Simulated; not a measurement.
Cost and result by functional for the adsorption energy of CO on monolayer 1H MoS2, one in a 3x3 cell, started at the site 'top S', in the program (plane waves, PAW). Single points on the PBE structure, on one kind of machine; costs are rough ratios of the slab run's core time (references not counted) to the cheapest single point. r2SCAN's cost holds its higher cutoff (500 against 420 eV). Differences are taken against HSE06 for comparison alone: no measured value is at hand, so the table doesn't rank accuracy. All functionals ran on the same 2x2x1 k-mesh.

Host crystal: monolayer 1H MoS2, with a band gap (PBE, scalar-relativistic without spin-orbit coupling).

Model: 29-atom slab, 2x2x1 mesh, Fermi-Dirac 0.01 eV, dipole correction, 1 atoms held, the rest relaxed; held to the part of the start's symmetry that mesh and held atoms allow; no spin, no spin-orbit, no U, no dispersion correction. At the end no host atom lies within bonding distance. In PBE it is, or lies within 0.03 eV of, the lowest of the starts that converged. These notes are the PBE run's. Adsorption energies are against CO(g). A negative adsorption energy means that the adsorbate is more stable on the surface than in its reference.

```tsv
functional	relative cost	adsorption energy (eV)	less HSE06 (eV)
RPBE	1	-0.01	0.00
r2SCAN	2	-0.01	-0.01
HSE06	70	-0.01	0.00
PBE (the relaxed run's value)	–	-0.01	0.00
```

The values span 0.01 eV, while the single points' costs differ by a factor of roughly 70. CO is hardly bound here, and no dispersion correction was added, so this agreement says little about sites where CO binds chemically. Differences are of unrounded values.

The program is a code for electronic structure.
